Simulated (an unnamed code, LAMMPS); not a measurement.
Σ53 (001) twist, annealed from start 2, in Al (fcc). Cell 20.80 × 20.80 × 32.04 Å, Al762, 762 atoms. Prepared with Mendelev's EAM (Al_mm.eam.fs) (LAMMPS): 40 ps at 600 K, cooling over 40 ps and minimisation with the cell free along the normal, at the potential's lattice parameter; then scaled to the PBE one. 

Basis: localised support functions (accuracy medium) on a full density matrix. k-points: zone centre alone; occupations: Fermi-Dirac, 0.10 eV; spin polarisation not allowed. Scalar-relativistic, no spin-orbit coupling.

Q: Give the bonding at the level PBE, support functions at accuracy medium on the grid of 420 eV in the unnamed code.

A: 
- coordination (neighbours within 3.401 Å) = 0.3 % 6-fold, 1.4 % 7-fold, 2.5 % 8-fold, 3.7 % 9-fold, 5.4 % 10-fold, 7.7 % 11-fold, 79.0 % 12-fold
- Al-Al bonds, mean ± spread = 2.857 ± 0.032 Å
- pressure = -0.39 GPa
